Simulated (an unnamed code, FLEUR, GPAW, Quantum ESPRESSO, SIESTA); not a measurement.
# CaNiN (P4_2/mmc, 6 atoms in the cell) computed with different codes at matched settings

Self-consistent single point.

```yaml
crystal:
  lattice:
    - [3.53658, 0.00000, 0.00000]
    - [0.00000, 3.53658, 0.00000]
    - [0.00000, 0.00000, 7.04670]
  atoms:
    - { symbol: Ca, position: [0.00000, 0.00000, 0.75000] }
    - { symbol: Ca, position: [0.00000, 0.00000, 0.25000] }
    - { symbol: Ni, position: [0.50000, 0.50000, 0.00000], spin: 2.0 }
    - { symbol: Ni, position: [0.50000, 0.50000, 0.50000], spin: 2.0 }
    - { symbol: N, position: [0.50000, 0.00000, 0.50000] }
    - { symbol: N, position: [0.00000, 0.50000, 0.00000] }
```
(The spins are starting values, not results.)

Shared settings, as the unnamed code writes them: kpoints.mp_grid.grid = 5 5 3; scf.occupations.method = gaussian; scf.occupations.width = 0.136 eV. Potentials and cutoffs stand in the table.

| code | model | pressure (GPa) | size of the net moment (μB/atom) | cutoff |
|---|---|---|---|---|
| GPAW | PBEsol, GPAW PAW datasets PBEsol (made by gpaw-setup) | – | 0.09 | 900 eV |
| SIESTA | GGA PBEsol, numerical atomic orbitals TZP, PseudoDojo PBEsol standard norm-conserving potentials (rewritten from UPF to PSML) | 1.81 | 0.10 | grid 350 Ry |
| FLEUR | PBEsol, all-electron FLAPW (FLEUR), scalar-relativistic valence | – | 0.09 | Kmax 4.7 1/bohr |
| Quantum ESPRESSO | PBEsol, PseudoDojo standard norm-conserving (PBESOL) pseudopotentials | -2.73 | 0.10 | 100 Ry |
| unnamed code | PBEsol, PAW files made with PBE | -2.97 | 0.09 | 420 eV |

A dash marks a value that a program does not give, or that is left out as unsure.

On the unnamed code's run: the moments shrank to a small part of their start, a low-spin state that need not be the lowest.

The spread over the programs that give each value: pressure within 4.78 GPa; size of the net moment within 0.01 μB/atom.

SIESTA uses small atom-centred bases, whose incompleteness enters pressures, forces and empty levels differently from a plane-wave cutoff. FLEUR treats all electrons, but the usual bases taken here (sphere radii, linearisation, local orbitals, empty states) were not tested for convergence, so the values are no reference for the others. The unnamed code's pressure is given at a fixed set of plane waves, as the other plane-wave codes print theirs; with its correction for the finite basis it is -2.81 GPa. The pressure of GPAW is left out: its cutoff lies under the one at which its stress was checked. In the pressure, SIESTA (by 4.65) lies more than 1 GPa from the median of the plane-wave programs.

On the base mesh (6 6 3) the same programs gave: the unnamed code pressure -2.87 GPa; Quantum ESPRESSO pressure -2.65 GPa; SIESTA pressure 1.81 GPa. The small net moment is not converged with the mesh: on 6 6 3 the unnamed code gives 0.41 μB for the whole cell of 6 atoms, clearly less than on 5 5 3, so the codes' agreement on it holds for this mesh and does not make it a converged value.

The starting cell comes from a database of computed structures (which also holds hypothetical and non-ambient phases and stackings), without a prior relaxation at this level.

Keys are those of the unnamed code.
